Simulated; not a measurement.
The reference is Ge in the diamond structure (space group Fd-3m, No. 227).

```
Ge
1.0
    0.00000     2.88084     2.88084
    2.88084     0.00000     2.88084
    2.88084     2.88084     0.00000
Ge
2
Direct
  0.00000   0.00000   0.00000
  0.25000   0.25000   0.25000
```

Cartesian axes are those of the cell as printed.

Level of theory: PBE, PAW, cutoff 420 eV, no spin-orbit coupling.

For the base:

```
Quantity                        Result
-----------------------------  -------
Pressure                       0.0 GPa
Shortest interatomic distance  2.495 Å
```

The change: uniaxial strain ε_zz = −0.50 %, all other strain components held at zero; the atoms relax in the strained cell.

Task: What does the calculation give for the valley order, pressure, shortest interatomic distance and energy relative to the base after the change?

Result: The valley order (the lowest conduction-band minima on the path, energy above the VBM, named in the base's zone) comes out as Γ 0.04 eV; L along [1-11] 0.05 eV; a point along [001], about 0.9 Å⁻¹ from Γ 0.61 eV; a point along [100], about 0.9 Å⁻¹ from Γ 0.65 eV; the pressure (mean of the normal stresses, compression positive) goes from zero to 0.3 GPa; the shortest interatomic distance drops by 0.004 Å, from 2.495 Å to 2.491 Å; the energy stays essentially unchanged.

Stability against distortions was not tested. Gaps under 0.05 eV, about the width of the smearing, are given as zero.
